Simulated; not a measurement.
The parent structure is Mg2Si (space group Fm-3m, No. 225; a = 6.338 Å).

Level of theory: r2SCAN, no SOC.

Before the change:

The smallest direct gap is 2.48 eV. The width of the top valence band is 2.74 eV and the electron mass comes out as 0.56 mₑ along k, 0.19 mₑ across (at X).

It is then changed as follows: every Si is replaced by Ge; the structure is relaxed again.

Tabulated Pauling electronegativity and covalent radius: Si 1.90, 1.11 Å; Ge 2.01, 1.20 Å.

Q: What does the calculation give for the smallest direct gap, width of the top valence band and electron mass after the change?

A: The smallest direct gap shrinks by 0.815 eV (2.48 eV → 1.67 eV); the width of the top valence band increases by 0.02 eV to 2.76 eV; the electron mass becomes 0.53 mₑ along k, 0.19 mₑ across (at X) (base: 0.56 mₑ along k, 0.19 mₑ across (at X)).

Masses are band curvatures over ±0.01 Å⁻¹ around the edge. Along k means along the line from Γ to the band edge. Semilocal Kohn–Sham gaps tend to fall short of experiment. No phonon test of stability was made.
